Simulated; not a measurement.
YN: strain along the normal

YN (rock salt, Fm-3m, 14.759 Å³/atom at rest) under an equal strain ε in the (001) plane with the normal axis free, as in a coherent film. PBE in a plane-wave DFT program (PAW, default set), 420 eV, 12×12×12 Γ-centred mesh, Fermi-Dirac smearing 0.05 eV; ions are relaxed within the symmetry of each cell.

Here s stands for strain and y for normal strain.

| strain (%) | normal strain (%) |
|---|---|
| -3.00 | ? |
| -1.50 | 0.81 |
| -1.00 | 0.53 |
| -0.50 | 0.26 |
| 0.00 | 0.00 |
| 0.50 | -0.26 |
| 1.00 | -0.51 |
| 1.50 | -0.76 |

The 7 complete rows are fitted with a straight line, y against s. Means: s 0, y 0.010. About the means, the sum of products is -3.6550 and the sum of squares of s is 7.0000; the slope is their ratio. Least squares gives y = 0.010 - 0.5221·s. Residuals (row less fit): 0.017, -0.002, -0.011, -0.010, -0.009, 0.002, 0.013; standard error 0.012 (degrees of freedom: 5). The slope, -0.52 ± 0.00, is the elastic response of the normal axis, −2C12/C11 for this plane.

**Question.** What does the fit predict for y at s = -3.00, and how far is the calculated value from it?

**Answer.** y = 0.010 - 0.5221 × (-3.0) = 1.576%. The calculation gives 1.67%, 0.094% above the prediction (3.9 % of the range of y in the table). The row lies outside the fitted rows, so this is an extrapolation. From the scatter of the fitted rows alone, a prediction at this place has a standard error of 0.019%, so the miss is 4.9 times that.

One order more, fitted to all 13 runs of the series, follows each within 0.01, so the miss is the next term of a smooth law. This level leaves no gap over 0.05 eV at strain -3.00, where the mesh may be coarse. Rows are the converged runs of the series near zero and its far end; series whose fitted rows scatter by over a few per cent of the range, as at a crossing or softening among them, aren't shown in this form. Most that stay on the fit to the last digits aren't either.
